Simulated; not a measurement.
Structures of equal composition on the (100) surface of rock-salt TiN: V on all Ti sites of the second plane; V on all Ti sites of the top plane. The slabs share one bottom face, and each structure is named by its start. These are constructed structures in small cells; real faces may alloy, dewet or reconstruct in larger ones, and not all known structures of the face are among them. Slabs of about 13 Å with all that they carry, Fermi-Dirac smearing of 0.1 eV. Bottom of the slabs: a bare face, its two planes held. Relaxed from the named starts with such symmetry as they have, on meshes of like density; energies extrapolated to zero smearing; no spin-orbit coupling, no U. Spin-polarised runs, if any, are marked in brackets, and their order is one that fits the cell; the others ran without spin.

Host crystal: rock-salt TiN, a metal or without a clear band gap (PBE).

Calculation: PBE (plane waves to 420 eV, PAW).

Problem. Order them by energy per 1x1 cell (lowest first) at the level PBE.

Solution. V on all Ti sites of the second plane (0.000 eV [spin start, no net moment]), V on all Ti sites of the top plane (0.224 eV [spin start, no net moment])
